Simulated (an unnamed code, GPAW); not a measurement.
A GPAW input for a self-consistent single point of YN (P1, 2 atoms in the cell) (DFT PBE, plane waves, GPAW PAW datasets PBE (gpaw-data 1.0.1)):

```python
from ase import Atoms
from ase.units import GPa
from gpaw import GPAW, PW, FermiDirac

atoms = Atoms(['Y', 'N'],
              cell=[[0.000000, 2.391200, 2.391200],
                    [2.391200, 0.000000, 2.391200],
                    [2.391200, 2.391200, 0.000000]],
              scaled_positions=[[-0.017391, 0.002272, 0.010698],
                                [0.517391, 0.497728, 0.489302]],
              pbc=True)

calc = GPAW(mode=PW(900),
            xc='PBE',
            kpts=(7, 7, 7),
            occupations=FermiDirac(0.05),
            nbands=-4,
            convergence={'density': 1e-05, 'energy': 1e-05, 'bands': -2},
            symmetry={'symmorphic': False, 'tolerance': 0.0005},
            maxiter=120,
            txt='-')

atoms.calc = calc

energy = atoms.get_potential_energy()
print('Energy (eV):', round(energy, 6))
forces = atoms.get_forces()
print('Forces (eV/Ang):')
print(forces.round(5))
stress = atoms.get_stress()
print('Stress (GPa, Voigt):', (stress / GPa).round(4))
```

Task: Translate this input to the unnamed code.

Result: One input that does it (others would too):

Unnamed-code input:
```yaml
crystal:
  lattice:
    - [0.000000, 2.391200, 2.391200]
    - [2.391200, 0.000000, 2.391200]
    - [2.391200, 2.391200, 0.000000]
  atoms:
    - { symbol: Y, position: [-0.017391, 0.002272, 0.010698] }
    - { symbol: N, position: [0.517391, 0.497728, 0.489302] }
kpoints:
  mp_grid: { grid: [7, 7, 7] }
hamiltonian:
  xc: pbe
  pseudopotentials: { kind: paw }
scf:
  occupations: { method: fermi_dirac, width: 0.05 }
output:
  forces: true
  eigenvalues: true
  stress: true
```

Basis settings and potentials, where a program has them, do not carry over. This input uses DFT, PBE, plane waves, default PAW files.

The starting cell has typed, rounded lattice constants, without a prior relaxation at this level. Its atoms were displaced at random from the sites of space group no. 225. For this run, on top of that: lattice scaled by 0.98.
